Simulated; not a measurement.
# Sensitivity of a calculation on a (110) slab of TiS2 (cut from a parent of space group no. 164; 12 atoms in the cell) to its settings

```xyz
12
Lattice="5.7285 0.0000 0.0000 0.0000 5.9358 0.0000 0.0000 0.0000 19.1150" Properties=species:S:1:pos:R:3 pbc="T T T"
Ti     0.0000     2.5113     7.0000
Ti     0.0000     5.4792     8.7050
Ti     0.0000     2.5113    10.4100
Ti     0.0000     5.4792    12.1150
S      4.2964     4.4899     7.0000
S      1.4321     0.5327     7.0000
S      4.2964     1.5220     8.7050
S      1.4321     3.5006     8.7050
S      4.2964     4.4899    10.4100
S      1.4321     0.5327    10.4100
S      4.2964     1.5220    12.1150
S      1.4321     3.5006    12.1150
```

Base run A: LDA (PW92), PAW files made with PBE, self-consistent single point.

Its settings: basis.ecutwfc = 420 eV; kpoints.mp_grid.grid = 3 3 1; hamiltonian.xc = lda; hamiltonian.pseudopotentials = {kind: paw} (the program's default PAW files); scf.occupations.method = gaussian; scf.occupations.width = 0.2 eV.

The starting cell has typed, rounded lattice constants, without a prior relaxation at this level. The slab is cut from that crystal, and its faces are unrelaxed. Its lattice was rescaled in the plane by a random factor within 2.5 % of one. Spin polarisation is off, so a magnetic state, if there is one, cannot be reached. In the base run, forces exceed 1 eV/Å.

ΔF is the free energy per atom less that of run A. A dash stands where there is no value to compare (another energy zero or no entropy term, no result, no spin, no clean gap, or a mesh too coarse for one). Total energies depend on the potentials, the functional and any Hubbard or dispersion term, so they are compared only between runs that share all of them.

Run A gave: largest force (eV/Å) 3.491; k-points 5; valence electrons 96.

Runs:
- B: hamiltonian.hubbard.sites: default → [{species: Ti, l: d, u_eff: 3.0}] eV; hamiltonian.hubbard.projectors: default → ortho-atomic [LDA (PW92)+U]
- C: kpoints.mp_grid.grid: 3 3 1 → 11 11 1
- D: 1 x 2 x 1 supercell, mesh divided and rounded up; kpoints.mp_grid.grid: 3 3 1 → 3 2 1
- E: vacuum of 8 angstrom (first run: 14 Å); efield.axis: default → 3; efield.dipole_correction: default → true
- F: scf.mixing.algorithm: default (the program chose MSR1) → msr1
- G: crystal.periodic: default → 1 1 0
- H: scf.mixing.preconditioner: default (the program chose LDOS) → ldos

Q: What does run B change against A?

A: The largest force goes from 3.491 to 3.030 eV/Å.

| run | ΔF (meV/atom) | largest force (eV/Å) | k-points | valence electrons |
|---|---|---|---|---|
| A | 0.00 | 3.491 | 5 | 96 |
| B | – | 3.030 | 5 | 96 |
| C | -0.99 | 3.493 | 61 | 96 |
| D | -0.27 | 3.496 | 4 | 192 |
| E | -0.13 | 3.490 | 5 | 96 |
| F | 0.00 | 3.491 | 5 | 96 |
| G | -0.02 | 3.491 | 5 | 96 |
| H | 0.00 | 3.491 | 5 | 96 |

Keys are those of the program.
